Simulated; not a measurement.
Reference: Re (P6_3/mmc), PBEsol, DFPT electron-phonon coupling, linearised Boltzmann equation (plane waves, PAW, scalar-relativistic); axes and stresses refer to this cell.

```
Re
1.0
    2.74906     0.00000     0.00000
   -1.37453     2.38075     0.00000
    0.00000     0.00000     4.44852
Re
2
Direct
  0.33333   0.66667   0.25000
  0.66667   0.33333   0.75000
```

The resistivity at 300 K is 12.6 μΩ·cm and the electron-phonon coupling λ is 0.68. The logarithmic mean phonon energy is 15.4 meV.

Change: biaxial stress xx = yy = -3 GPa (compression positive). What happens to resistivity at 300 K, electron-phonon coupling λ, logarithmic mean phonon energy?

resistivity at 300 K increases to 13.6 μΩ·cm; electron-phonon coupling λ moves little, to 0.70, which is within the mesh error; logarithmic mean phonon energy moves little, to 15.3 meV.

Change: biaxial stress xx = yy = 3 GPa (compression positive). What happens to resistivity at 300 K, electron-phonon coupling λ, logarithmic mean phonon energy?

resistivity at 300 K goes to 11.9 μΩ·cm, a move of 5 % that is no larger than the two runs' mesh errors together; electron-phonon coupling λ moves little, to 0.66; logarithmic mean phonon energy moves little, to 15.5 meV.

Metals; harmonic phonons alone scatter; means over directions. Halving the electron mesh moves these values by up to 4 %; q meshes are mostly untested. Spin-orbit coupling is left out unless a row names it. Stresses and pressures are the targets of the relaxation.  The structure type is held under load, also where the real crystal would transform.
